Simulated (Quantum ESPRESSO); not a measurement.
# Quantum ESPRESSO run on TiO2 (P1, 24 atoms in the cell): self-consistent single point

Computed with LDA (PZ), GBRV 1.5 ultrasoft (LDA) pseudopotentials (plane waves; Quantum ESPRESSO 7.5).

This input was run:

```fortran
&CONTROL
 calculation = 'scf',
 prefix = 'scf',
 outdir = './work',
 pseudo_dir = './',
 verbosity = 'high',
 tprnfor = .true.,
 tstress = .true.,
/
&SYSTEM
 ibrav = 0,
 nat = 24,
 ntyp = 2,
 ecutwfc = 50,
 ecutrho = 400,
 occupations = 'fixed',
 nbnd = 98,
/
&ELECTRONS
 conv_thr = 1e-10,
 mixing_beta = 0.7,
/
ATOMIC_SPECIES
Ti    47.8670  ti_lda_v1.4.uspp.F.UPF
O     15.9990  o_lda_v1.2.uspp.F.UPF
CELL_PARAMETERS {angstrom}
   5.149120000     0.000000000     0.000000000
   0.000000000     9.194200000     0.000000000
   0.000000000     0.000000000     5.459120000
ATOMIC_POSITIONS {crystal}
Ti    0.138997000    0.377746000    0.405751000
Ti    0.887025000    0.619696000    0.604235000
Ti    0.345232000    0.632195000    0.897267000
Ti    0.631735000    0.363108000    0.113055000
Ti    0.631349000    0.138320000    0.596193000
Ti    0.353191000    0.881646000    0.394770000
Ti    0.857852000    0.881547000    0.079178000
Ti    0.149569000    0.127587000    0.903556000
O     0.452313000    0.262864000    0.375781000
O     0.554053000    0.735792000    0.603443000
O     0.028732000    0.721535000    0.887089000
O     0.966310000    0.264409000    0.095284000
O     0.959100000    0.231922000    0.592766000
O     0.049279000    0.757540000    0.402086000
O     0.532979000    0.776092000    0.120511000
O     0.483982000    0.219739000    0.899313000
O     0.819322000   -0.000887000    0.840377000
O     0.175608000    0.996879000    0.150816000
O     0.694772000    0.990215000    0.352427000
O     0.326978000    0.003540000    0.660826000
O     0.309116000    0.485176000    0.167130000
O     0.690771000    0.502507000    0.856430000
O     0.166442000    0.516313000    0.649378000
O     0.795295000    0.514520000    0.352338000
K_POINTS {automatic}
3 2 3  0 0 0
```

Log, with long lists cut:

```
     G-vector sticks info
     --------------------
     sticks:   dense  smooth     PW     G-vecs:    dense   smooth      PW
     Sum        5375    2685    743               235579    83355   12007

     bravais-lattice index     =            0
     lattice parameter (alat)  =       9.7304  a.u.
     unit-cell volume          =    1744.0792 (a.u.)^3
     number of atoms/cell      =           24
     number of atomic types    =            2
     number of electrons       =       192.00
     number of Kohn-Sham states=           98
     kinetic-energy cutoff     =      50.0000  Ry
     charge density cutoff     =     400.0000  Ry
     scf convergence threshold =      1.0E-10
     mixing beta               =       0.7000
     number of iterations used =            8  plain     mixing
     Exchange-correlation= SLA  PZ   NOGX NOGC
                           (   1   1   0   0   0   0   0)

     crystal axes: (cart. coord. in units of alat)
               a(1) = (   1.000000   0.000000   0.000000 )
               a(2) = (   0.000000   1.785587   0.000000 )
               a(3) = (   0.000000   0.000000   1.060204 )

     reciprocal axes: (cart. coord. in units 2 pi/alat)
               b(1) = (  1.000000  0.000000  0.000000 )
               b(2) = (  0.000000  0.560040  0.000000 )
               b(3) = (  0.000000  0.000000  0.943214 )

     ./ti_lda_v1.4.uspp.F.UPF
     Pseudo is Ultrasoft + core correction, Zval = 12.0
     Using radial grid of  851 points,  6 beta functions with:
     Q(r) pseudized with  6 coefficients,  rinner =    1.000   1.000   1.000
                                                       1.000   1.000

     ./o_lda_v1.2.uspp.F.UPF
     Pseudo is Ultrasoft + core correction, Zval =  6.0
     Using radial grid of  737 points,  5 beta functions with:
     Q(r) pseudized with  8 coefficients,  rinner =    0.900   0.900   0.900
                                                       0.900   0.900
   [... lines left out ...]
        24        O      tau(  24) = (  0.7952950  0.5145200  0.3523380  )

     number of k points=    10
                       cart. coord. in units 2pi/alat
        k(    1) = (   0.0000000   0.0000000   0.0000000), wk =   0.1111111
        k(    2) = (   0.0000000   0.0000000   0.3144048), wk =   0.2222222
        k(    3) = (   0.0000000  -0.2800200   0.0000000), wk =   0.1111111
        k(    4) = (   0.0000000  -0.2800200   0.3144048), wk =   0.2222222
        k(    5) = (   0.3333333   0.0000000   0.0000000), wk =   0.2222222
        k(    6) = (   0.3333333   0.0000000   0.3144048), wk =   0.2222222
        k(    7) = (   0.3333333  -0.2800200   0.0000000), wk =   0.2222222
        k(    8) = (   0.3333333  -0.2800200   0.3144048), wk =   0.2222222
        k(    9) = (  -0.3333333   0.0000000   0.3144048), wk =   0.2222222
        k(   10) = (  -0.3333333   0.2800200   0.3144048), wk =   0.2222222

     Dense  grid:   235579 G-vectors     FFT dimensions: (  64, 120,  72)

     Smooth grid:    83355 G-vectors     FFT dimensions: (  45,  80,  48)

     Initial potential from superposition of free atoms

     starting charge     183.9997, renormalised to     192.0000

     negative rho (up, down):  7.061E-03 0.000E+00
     Self-consistent Calculation

     iteration #  1     ecut=    50.00 Ry     beta= 0.70
     Davidson diagonalization with overlap

---- Real-time Memory Report at c_bands before calling an iterative solver
           805 MiB given to the printing process from OS
           353 MiB allocation reported by mallinfo(arena+hblkhd)
------------------
     ethr =  1.00E-02,  avg # of iterations =  2.0

     negative rho (up, down):  1.167E-02 0.000E+00

     total energy              =   -1470.71852641 Ry
     estimated scf accuracy    <       4.73282945 Ry

     iteration #  2     ecut=    50.00 Ry     beta= 0.70
     Davidson diagonalization with overlap

---- Real-time Memory Report at c_bands before calling an iterative solver
          1044 MiB given to the printing process from OS
           373 MiB allocation reported by mallinfo(arena+hblkhd)
------------------
     ethr =  2.47E-03,  avg # of iterations =  7.4

     negative rho (up, down):  5.265E-03 0.000E+00

     total energy              =   -1458.08517132 Ry
   [... lines left out ...]
     estimated scf accuracy    <      19.53299510 Ry

   [... 23 blocks of this kind left out ...]

     iteration # 27     ecut=    50.00 Ry     beta= 0.70
     Davidson diagonalization with overlap

---- Real-time Memory Report at c_bands before calling an iterative solver
          1070 MiB given to the printing process from OS
           398 MiB allocation reported by mallinfo(arena+hblkhd)
------------------
     ethr =  2.90E-13,  avg # of iterations =  4.3

     negative rho (up, down):  6.508E-03 0.000E+00

     total energy              =   -1473.51290029 Ry
     estimated scf accuracy    <          1.0E-10 Ry

     iteration # 28     ecut=    50.00 Ry     beta= 0.70
     Davidson diagonalization with overlap

---- Real-time Memory Report at c_bands before calling an iterative solver
          1070 MiB given to the printing process from OS
           398 MiB allocation reported by mallinfo(arena+hblkhd)
------------------
     ethr =  1.00E-13,  avg # of iterations =  4.0

     negative rho (up, down):  6.508E-03 0.000E+00
     End of self-consistent calculation

          k = 0.0000 0.0000 0.0000 ( 10437 PWs)   bands (ev):

   -48.2917 -48.2358 -48.2075 -48.0820 -48.0649 -47.7286 -47.5714 -46.9529
   -25.0553 -25.0123 -24.9631 -24.9049 -24.8971 -24.8621 -24.8201 -24.7928
   -24.7841 -24.7374 -24.6862 -24.6588 -24.6414 -24.6012 -24.5164 -24.4825
   -24.3722 -24.2947 -24.2353 -24.1351 -24.1053 -23.8056 -23.7680 -23.5235
    -9.8051  -9.2685  -9.0509  -8.8164  -8.7228  -8.6354  -8.5043  -8.2977
    -8.2219  -8.1041  -7.9584  -7.7054  -7.5948  -7.5030  -7.2009  -6.8350
     2.5299   2.8406   2.9174   3.1163   3.2187   3.3232   3.3862   3.4915
     3.5316   3.6660   3.7509   3.8512   3.9377   3.9853   4.1330   4.1981
     4.3929   4.4468   4.5397   4.5781   4.7292   4.9088   4.9561   5.1318
     5.3107   5.3779   5.5056   5.5320   5.7024   5.7978   6.0042   6.0983
     6.2600   6.2824   6.4657   6.5890   6.6460   6.7677   6.8760   6.9865
     7.2340   7.3379   7.5069   7.6229   7.6949   7.8088   8.0464   8.4335
     9.9279  10.2411

     occupation numbers
     1.0000   1.0000   1.0000   1.0000   1.0000   1.0000   1.0000   1.0000
     1.0000   1.0000   1.0000   1.0000   1.0000   1.0000   1.0000   1.0000
     1.0000   1.0000   1.0000   1.0000   1.0000   1.0000   1.0000   1.0000
     1.0000   1.0000   1.0000   1.0000   1.0000   1.0000   1.0000   1.0000
     1.0000   1.0000   1.0000   1.0000   1.0000   1.0000   1.0000   1.0000
     1.0000   1.0000   1.0000   1.0000   1.0000   1.0000   1.0000   1.0000
     1.0000   1.0000   1.0000   1.0000   1.0000   1.0000   1.0000   1.0000
     1.0000   1.0000   1.0000   1.0000   1.0000   1.0000   1.0000   1.0000
     1.0000   1.0000   1.0000   1.0000   1.0000   1.0000   1.0000   1.0000
     1.0000   1.0000   1.0000   1.0000   1.0000   1.0000   1.0000   1.0000
     1.0000   1.0000   1.0000   1.0000   1.0000   1.0000   1.0000   1.0000
     1.0000   1.0000   1.0000   1.0000   1.0000   1.0000   1.0000   1.0000
     0.0000   0.0000

          k = 0.0000 0.0000 0.3144 ( 10413 PWs)   bands (ev):

   -48.2916 -48.2358 -48.2076 -48.0821 -48.0648 -47.7286 -47.5714 -46.9529
   [... lines left out ...]
     highest occupied, lowest unoccupied level (ev):     8.4335    9.9279
!    total energy              =   -1473.51290029 Ry
   [... lines left out ...]
     atom   13 type  2   force =    -0.00019873   -0.01263964    0.02275066
     atom   14 type  2   force =     0.04183985    0.07706543   -0.03459112
     atom   15 type  2   force =    -0.01222704   -0.01227123   -0.04521526
     atom   16 type  2   force =    -0.02948180    0.00366960   -0.01524395
     atom   17 type  2   force =     0.00677207    0.07871757   -0.05389461
     atom   18 type  2   force =     0.00144140   -0.00588458   -0.00114083
     atom   19 type  2   force =    -0.01912417    0.03569487    0.01201033
     atom   20 type  2   force =    -0.00900989    0.05703200    0.00927042
     atom   21 type  2   force =     0.00961665    0.01646168   -0.04632611
     atom   22 type  2   force =    -0.05707640   -0.02324304    0.04175011
     atom   23 type  2   force =     0.14528592   -0.11420515    0.02296482
     atom   24 type  2   force =     0.01575826   -0.15686380   -0.07531651

     Total force =     0.518814     Total SCF correction =     0.000037

     negative rho (up, down):  6.508E-03 0.000E+00
          total   stress  (Ry/bohr**3)                   (kbar)     P=      -50.42
  -0.00040001  -0.00009916   0.00022319          -58.84      -14.59       32.83
  -0.00009916  -0.00038575   0.00010552          -14.59      -56.75       15.52
   0.00022319   0.00010552  -0.00024240           32.83       15.52      -35.66

   JOB DONE.
```

The run converged in 28 iterations.

The starting cell comes from a database of computed structures (which also holds hypothetical and non-ambient phases and stackings), without a prior relaxation at this level. Its atoms were displaced at random from the sites of space group no. 61. The pressure of about -5 GPa belongs to this displaced geometry: the displacements change it too, so it doesn't by itself tell how far the cell is from its equilibrium volume at this level. Forces in this geometry exceed 1 eV/Å.

Cost on one core of a shared machine: roughly 10 min.
